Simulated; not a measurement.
Base system: KCl in the rock salt structure (space group Fm-3m, No. 225).

```xyz
2
Lattice="0.0000 3.1906 3.1906 3.1906 0.0000 3.1906 3.1906 3.1906 0.0000" Properties=species:S:1:pos:R:3 pbc="T T T"
Cl     0.0000     0.0000     0.0000
K      3.1906     3.1906     3.1906
```

Cartesian axes are those of the cell as printed.

Calculations: PBE (PAW; 420 eV plane waves; spin-orbit coupling left out).

Strains are applied to the cell and any free atomic positions relax; under biaxial strain the out-of-plane vector relaxes too.

One change was made to it. Results:

| quantity | base | after |
|---|---|---|
| energy relative to the base (free energy F) | 0 meV/atom | +22 meV/atom |
| electron mass | 0.45 mₑ (at Γ) | 0.47 mₑ (at Γ) |
| band gap | 5.05 eV | 4.67 eV |

Task: Which change produced these results?
A) biaxial strain +1.26 %, plane normal [110], relaxed out of plane
B) isotropic strain −2.25 %
C) biaxial strain +0.34 %, plane normal [111], relaxed out of plane
D) isotropic strain −5.54 %
E) isotropic strain +4.20 %

Result: E, isotropic strain +4.20 %. For comparison, the band gap in the other runs: biaxial strain +1.26 %, plane normal [110], relaxed out of plane gives 4.97 eV; biaxial strain +0.34 %, plane normal [111], relaxed out of plane gives 5.03 eV; isotropic strain −5.54 % gives 5.67 eV; isotropic strain −2.25 % gives 5.28 eV.

A biaxial case was relaxed in a doubled cell and then solved in the primitive one. Masses are band curvatures over ±0.01 Å⁻¹ around the edge. No phonon test of stability was made.
